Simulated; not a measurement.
For CaF₂ (model structure, started from the HfO2 type, Fm-3m, No. 225, 12 atoms in the cell), PBEsol (plane waves, PAW) gives:

cohesive energy: 5.57 eV/atom
band gap: 7.25 eV

### Question
What does r²SCAN (PAW) give for the same quantities?

### Answer

- cohesive energy: 5.53 eV/atom (decreases by 0.04 eV/atom)
- band gap: 8.03 eV (goes up by 0.78 eV)

Changes are worked out from the printed values.

Unless a cell is named, each level is at its own relaxed cell (PBEsol 13.27, r²SCAN 13.41 Å³/atom).

Density-functional gaps are differences of (generalised) Kohn–Sham levels.

The program's density-functional and Hartree–Fock values are scalar-relativistic unless marked +SOC, with PAW data made under PBE.

A model structure was made by putting elements into a prototype or built by hand; here it ended with the formula and space group of a phase in our tables.

The program is a quantum-chemistry and plane-wave code.
